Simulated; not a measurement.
Band offsets of GaP less AlP at a (001) junction, both in the zinc blende type on the lattice of Si strained by +3 %, plain interfaces, from a 6/6 superlattice relaxed at PBE. Every level ran on that geometry; hybrids on coarser meshes.

Methods: PBE (plane waves to 420 eV, PAW); PBE with spin-orbit coupling (plane waves to 420 eV, PAW); HSE06 (plane waves to 420 eV, PAW); HSE06 with spin-orbit coupling (plane waves to 420 eV, PAW). Geometries and values that name no level are of the first. Values not marked SOC have no spin–orbit coupling; PBE gaps are too small against experiment. Its k-point mesh 6×6×1, Fermi–Dirac width 0.01 eV. HSE06 ran on meshes of its own (5×5×4, 4×4×1, 4×4×3); its edges and gaps are taken over the mesh and over extra points off it, mostly where PBE has its edges.

| level | valence offset (eV) | conduction offset (eV) | alignment |
|---|---|---|---|
| PBE | +0.46 | +0.28 | type II |
| PBE+SOC | +0.47 | +0.28 | type II |
| HSE06 edges, PBE line-up | (withheld) | (withheld) | (withheld) |
| HSE06 | (withheld) | (withheld) | – |
| HSE06+SOC | (withheld) | – | (withheld) |

Question: Fill in the missing entries.

Answer: 
- HSE06 edges, PBE line-up, valence offset (eV): +0.51
- HSE06 edges, PBE line-up, conduction offset (eV): +0.44
- HSE06 edges, PBE line-up, alignment: type II
- HSE06, valence offset (eV): +0.51
- HSE06, conduction offset (eV): +0.44
- HSE06+SOC, valence offset (eV): +0.52
- HSE06+SOC, alignment: type II

Against the last row, PBE's valence offset differs by -0.06 eV (PBE less that row).
